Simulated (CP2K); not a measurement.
A user runs CP2K on ZnSnP2 (I-42d, 8 atoms in the cell) and asks whether the run is sound. The aim is a self-consistent single point with DFT PBEsol, GPW, DZVP-MOLOPT-SR-GTH basis, GTH-PBE potentials (GTH_POTENTIALS).

Cell that was meant: a = 6.9357 Å, b = 6.9357 Å, c = 6.9357 Å, α = 131.90°, β = 131.90°, γ = 70.39°.

Part of the input:

```
      REL_CUTOFF 40
      NGRIDS 5
    &END MGRID
    &POISSON
      PERIODIC NONE
      POISSON_SOLVER MT
    &END POISSON
    &SCF
      SCF_GUESS ATOMIC
      EPS_SCF 1E-7
```

Output (repeated stretches shortened):

```
 GLOBAL| Method name                                                        CP2K
   [... lines left out ...]
                           52                52.000                        1.000

 Number of electrons:                                                         52
 Number of occupied orbitals:                                                 26
 Number of molecular orbitals:                                                35

 Number of orbital functions:                                                128
 Number of independent orbital functions:                                    128
 SCF WAVEFUNCTION OPTIMIZATION

  Step     Update method      Time    Convergence         Total energy    Change
     1 NoMix/Diag. 0.20E+00      -     1.51709744      -143.4760485943 -1.43E+02
     2 Broy./Diag. 0.20E+00      -     0.16831945      -133.8100775819  9.67E+00
     3 Broy./Diag. 0.20E+00      -     0.84912687      -141.8113824129 -8.00E+00
     4 Broy./Diag. 0.20E+00      -     0.19258427      -146.5499813062 -4.74E+00
     5 Broy./Diag. 0.20E+00      -     0.15405813      -146.1313014850  4.19E-01
     6 Broy./Diag. 0.20E+00      -     0.00726123      -146.6956887306 -5.64E-01
   [... 13 lines left out ...]
    20 Broy./Diag. 0.20E+00      -     0.00000036      -146.4374399985  4.66E-07
    21 Broy./Diag. 0.20E+00      -     0.00000014      -146.4374411731 -1.17E-06
    22 Broy./Diag. 0.20E+00      -     0.00000014      -146.4374408445  3.29E-07
    23 Broy./Diag. 0.20E+00      -     0.00000009      -146.4374406655  1.79E-07
  *** SCF run converged in    23 steps ***

  Overlap energy of the core charge distribution:               0.00000000616410
  Self energy of the core charge distribution:               -239.82474450236481
  Core Hamiltonian energy:                                     73.28613973103181
  Hartree energy:                                              47.58955471800037
  Exchange-correlation energy:                                -27.48839061835389

  Total energy:                                              -146.43744066552239

                     Mulliken Population Analysis

 #  Atom  Element  Kind  Atomic population                           Net charge
       1     Zn       1         11.754392                              0.245608
   [... lines left out ...]
 STRESS|                        x                   y                   z
 STRESS|      x       -2.68474058071E+06   8.36635224911E+05  -8.10062505869E+05
 STRESS|      y        8.36635224911E+05  -3.28093695703E+06  -5.71316638901E+05
 STRESS|      z       -8.10062505869E+05  -5.71316638901E+05  -5.55628368640E+06
 STRESS| 1/3 Trace                                            -3.84065374138E+06
```

### Question
Can these results be used? Check the input.

### Answer
The run is not sound. The fault is a Poisson solver that does not fit the cell's periodicity. The periodicity of the electrostatics has to match that of the cell. To fix it, match the two. The run converged in 23 iterations without an error; against the sound input the free energy rises by 26.0 eV/atom, the pressure goes from 1.00 to -384.1 GPa and the largest force goes from 0.342 to 18.34 eV/Å. The full log also holds: “WARNING in pw_env_methods.F:755 :: The selected periodicities in the  sections &CELL and &POISSON do not match”.

An input that runs soundly differs in these lines (not the only fix; some lines may just follow from the change or write a value another way):
```diff
-    &POISSON
-      PERIODIC NONE
-      POISSON_SOLVER MT
-    &END POISSON
```

With that input, the run converged in 18 iterations: free energy E − TS -4193.0249 eV; top of the valence band (on the code's own zero) 4.21 eV; gap on the k-point mesh 0.83 eV; pressure 1.00 GPa; largest force (vector length) 0.342 eV/Å (DFT PBEsol, GPW, DZVP-MOLOPT-SR-GTH basis, GTH-PBE potentials (GTH_POTENTIALS)).

On the sound input: the starting cell comes from a database of computed structures (which also holds hypothetical and non-ambient phases and stackings), without a prior relaxation at this level. Its lattice was rescaled by a random factor within 2.5 % of one. Values carry the incompleteness of an atom-centred basis. The potentials were made for another functional than the one used.
